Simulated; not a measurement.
Starting structure for a constructed model of the (0001) surface of hcp Os, a pseudomorphic layer of Ni in the host's stacking (bottom of the slab: a bare face, its two planes held).

```xyz
7
Lattice="2.7542 0.0000 0.0000 -1.3771 2.3852 0.0000 0.0000 0.0000 29.5000" Properties=species:S:1:pos:R:3 pbc="T T T"
Os     1.3771     0.7951     8.1646
Os     0.0000     1.5902    10.3378
Os     1.3771     0.7951    12.5111
Os     0.0000     1.5902    14.6843
Os     1.3771     0.7951    16.8575
Os     0.0000     1.5902    19.0308
Ni     1.3771     0.7951    21.3354
```

Method: PBE (plane waves to 420 eV, PAW).

Set-up: 7 atoms, 13.2 Å thick at the start; mesh 16x16x1; 0.1 eV smearing; dipole correction on; 2 atoms held, the rest relaxed; symmetry of the start imposed; spin-polarised, no spin-orbit, no U. Held atoms (counted from 1): 1, 2.

**Question.** Which atoms move most when this structure relaxes, how far, and what energy is gained?

**Answer.** the energy falls by 0.30 eV. The run ends with a moment of 0.0 μB a cell. It is one candidate, not shown to be the stable structure of the face. Moves over a fifth of the largest (Å, atoms counted from 1):

```json
[
 {"atom": "Ni7", "Δx": "0.00", "Δy": "0.00", "Δz": "-0.36"}
]
```

Path of the relaxation:

```json
[
 {"step": "1", "E − E_final (eV)": "0.298", "largest force component (eV/Å)": "1.376"},
 {"step": "2", "E − E_final (eV)": "0.047", "largest force component (eV/Å)": "0.570"},
 {"step": "3", "E − E_final (eV)": "0.001", "largest force component (eV/Å)": "0.103"},
 {"step": "4", "E − E_final (eV)": "0.000", "largest force component (eV/Å)": "0.010"},
 {"step": "5", "E − E_final (eV)": "0.000", "largest force component (eV/Å)": "0.010"}
]
```
